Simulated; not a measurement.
Base system: SrHfN₂ (space group R-3m, No. 166; a = 3.320 Å, c = 17.583 Å (hexagonal axes); a cell from a computed database, its experimental status unchecked). Axes: x lies along a and z along c of the hexagonal cell.

Now apply this change: the cell is stretched by 0.16 % along x with no lateral relaxation, atoms relaxed at fixed cell.

Levels (PAW): PBEsol (420 eV, without spin-orbit coupling); r2SCAN (500 eV, no spin-orbit coupling); HSE06 (420 eV, scalar-relativistic without spin-orbit coupling).

One geometry, relaxed with PBEsol, under each level:

```csv
level,band gap,lowest conduction level above the VBM at special points,pressure
PBEsol,0.16 eV,Y₂ 0.16 eV; L₂ 0.17 eV; M₂ 2.22 eV; V₂ 2.22 eV,-0.26 GPa
r2SCAN,0.60 eV,Y₂ 0.60 eV; L₂ 0.60 eV; M₂ 2.65 eV; V₂ 2.65 eV,3.20 GPa
HSE06,___,___,–
```

Task: Give the withheld HSE06 results.

Result: 
- HSE06, band gap: 1.15 eV
- HSE06, lowest conduction level above the VBM at special points: Y₂ 1.15 eV; L₂ 1.16 eV; M₂ 3.32 eV; Γ 3.56 eV

Single points use the geometry relaxed with PBEsol. Their cutoffs differ, which shifts pressures a little. HSE06 gaps are upper bounds (no full band path). Spin-orbit coupling, missing from the scalar runs, can matter with Hf. The cells carry an imposed strain or load. Stability against distortions was not tested. The zero or small gap of SrHfN2 can change with the level of theory. Labels are those of the standard path for the cell's own space group.
